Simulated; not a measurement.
Si3Ru2 (Pbcn, No. 60), treated with PBEsol (plane waves, PAW).

Run with plane-wave cutoff 520 eV, 4×4×6 k mesh (along the axes of the cell as run), Fermi–Dirac smearing 0.01 eV, no spin polarisation, scalar-relativistic PAW data made under PBE.

Cell (relaxed at this level):

```xyz
40
Lattice="11.0223 0.0000 0.0000 0.0000 8.9370 0.0000 0.0000 0.0000 5.5168" Properties=species:S:1:pos:R:3 pbc="T T T"
Si     4.0765     0.9596     3.3428
Si     6.9458     7.9773     2.1741
Si     1.4346     3.5088     0.5843
Si     9.5877     5.4281     4.9325
Si     9.5877     3.5088     2.1741
Si     1.4346     5.4281     3.3428
Si     6.9458     0.9596     4.9325
Si     4.0765     7.9773     0.5843
Si     1.9869     0.5629     5.0393
Si     9.0353     8.3740     0.4775
Si     3.5242     3.9055     2.2809
Si     7.4981     5.0314     3.2359
Si     7.4981     3.9055     0.4775
Si     3.5242     5.0314     5.0393
Si     9.0353     0.5629     3.2359
Si     1.9869     8.3740     2.2809
Si     4.7011     6.3211     3.0668
Si     6.3212     2.6159     2.4501
Si     0.8100     7.0844     0.3083
Si    10.2123     1.8526     5.2085
Si    10.2123     7.0844     2.4501
Si     0.8100     1.8526     3.0668
Si     6.3212     6.3211     5.2085
Si     4.7011     2.6159     0.3083
Ru     5.5111     8.2662     4.1376
Ru     5.5111     0.6708     1.3792
Ru     0.0000     5.1393     1.3792
Ru     0.0000     3.7977     4.1376
Ru     5.5111     4.1036     4.1376
Ru     5.5111     4.8333     1.3792
Ru     0.0000     0.3649     1.3792
Ru     0.0000     8.5721     4.1376
Ru     2.7989     2.7942     4.2169
Ru     8.2234     6.1428     1.2999
Ru     2.7123     1.6743     1.4585
Ru     8.3100     7.2627     4.0583
Ru     8.3100     1.6743     1.2999
Ru     2.7123     7.2627     4.2169
Ru     8.2234     2.7942     4.0583
Ru     2.7989     6.1428     1.4585
```

Q: Predict the band gap.

A: 
* **band gap**: 0.54 eV (on the SCF k mesh)

Note: the relaxation could not lower the start's symmetry, so the cell can be a saddle point above a distorted one.

Spin–orbit coupling is not included.

Computed values are for the static lattice.

The program is an electronic-structure code.
